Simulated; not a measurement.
Worked calculations on one periodic cell of amorphous Al$_{28}$O$_{42}$C: Al28O42C, 71 atoms, volume 773.5 Å³, made by a melt-quench on the CHGNet potential and relaxed with DFT. O atoms were pushed apart under 1.9 Å during the dynamics, to hinder bonds among them. It is a model cell: composition and starting density were chosen by hand, and all elements were melted together. Cycles of charging were run to anneal it. These are PBE, scalar-relativistic without spin-orbit coupling (plane waves to 420 eV, PAW) values and carry that method's errors. Sampling: a 2×2×2 Γ-centred mesh; Fermi-Dirac width 0.02 eV; no spin polarisation. Its volume was held where the quench left it, its shape was held as a cube, and it stands at a mean pressure of 2.0 GPa with stress components up to 2.4 GPa; the relaxation ran on the zone centre alone. Its density went from a set 3.09 to 3.09 g/cm³. The cell is small and was quenched far faster than a real film, so it is one sample of the glass.

Four energies for an added electron at PBE on the zone centre alone (charged cells in a uniform background, spin-polarised): neutral at the neutral geometry -39221.179 eV; charged at the neutral geometry -39212.032 eV; charged and relaxed -39212.071 eV; neutral at the charged geometry -39221.132 eV.

Q: Find the two relaxation energies and their sum, the reorganisation energy.

A: On charging: -39212.032 − (-39212.071) = 0.039 eV. On discharging: -39221.132 − (-39221.179) = 0.047 eV. The sum is 0.086 eV. The carrier's level spreads over 55 of the 71 atoms' worth, more than a fifth of the atoms or a third of the atoms of its main element (six at least), and the sum is small, so it counts as a band carrier, whose relaxation energy shrinks as the cell grows. PBE's self-interaction favours spread-out carriers, so a hybrid can localise more.

Four energies for a hole at PBE on the zone centre alone (charged cells in a uniform background, spin-polarised): neutral at the neutral geometry -39221.179 eV; charged at the neutral geometry -39227.931 eV; charged and relaxed -39229.256 eV; neutral at the charged geometry -39220.739 eV.

Q: Find the two relaxation energies and their sum, the reorganisation energy.

A: On charging: -39227.931 − (-39229.256) = 1.325 eV. On discharging: -39220.739 − (-39221.179) = 0.440 eV. The sum is 1.765 eV. The hole empties a level that stands alone in the gap (7.07 eV at the zone centre in the neutral cell, with the next filled level at 5.89 eV), and the sum is large, so it counts as a trapped hole and not a band carrier. The level has its largest share on one Al atom with neighbours O 1.81 Å, O 1.83 Å, O 1.84 Å, Al 2.61 Å (neutral geometry). The charged cells' energies are uncorrected: the image energy of a point charge in this cell, 2.84 × 14.40 / (2 × 9.2) = 2.2 eV before screening, is screened by electrons alone at the fixed geometry and by ions too after relaxing, and the carrier can be spread before it relaxes, so the term on charging can be off by up to that value times 1/ε∞, some tenths of an eV. The term on discharging compares two neutral cells and needs no such correction. PBE's self-interaction favours spread-out carriers, so a hybrid can localise more.
